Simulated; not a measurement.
# Refining one setting for HgI (I4/mmm, 4 atoms in the cell)

```
HgI
1.0
   -2.50961     2.50961     5.82639
    2.50961    -2.50961     5.82639
    2.50961     2.50961    -5.82639
Hg I
2 2
Direct
  0.88844   0.88844   0.00000
  0.11156   0.11156   0.00000
  0.65442   0.65442   0.00000
  0.34558   0.34558   0.00000
```

Computed with PBE0, default PAW files made with PBE (plane waves).

The starting cell comes from a database of computed structures (which also holds hypothetical and non-ambient phases and stackings), without a prior relaxation at this level. Its lattice was rescaled by a random factor within 2.5 % of one. Spin-orbit coupling is off. The program's pressure includes its estimate of the finite-basis (Pulay) stress. Another mesh or the band path of this cell gives a smaller gap, so this value is not converged in the mesh.

Held fixed: basis.ecutwfc = 420 eV; kpoints.mp_grid.shift = 0.5 0.5 0.5; hamiltonian.xc = pbe0; hamiltonian.pseudopotentials = {kind: paw} (the program's default PAW files); scf.occupations.method = fixed.

ΔF is the free energy per atom less that of the last row (5 5 5).

The series runs over kpoints.mp_grid.grid = 1 1 1; 2 2 2; 3 3 3; 4 4 4; 5 5 5.

**Question.** From which setting on does the energy stay within 2 meV/atom of the last one?

**Answer.** From kpoints.mp_grid.grid = 4 4 4 on; the one before it is off by 4.0 meV/atom. Only the last setting checks this, so the series should go further.

**Question.** From which setting on does the pressure stay within 0.05 GPa of the last one?

**Answer.** From kpoints.mp_grid.grid = 3 3 3 on; the one before it is off by 0.29 GPa. The value it settles on is 0.91 GPa at this level of theory and with the other settings as held.

```csv
kpoints.mp_grid.grid,ΔF (meV/atom),pressure (GPa),largest force (eV/Å),gap on the mesh (eV),k-points,iterations
1 1 1,186.2,2.61,1.626,4.687,1,16
2 2 2,35.7,1.20,0.575,3.536,3,18
3 3 3,-4.0,0.88,0.110,4.014,6,17
4 4 4,0.12,0.91,0.100,3.589,11,17
5 5 5,0.00,0.91,0.101,3.224,18,17
```

Gaps are taken between levels on the mesh.

Keys are those of the program.
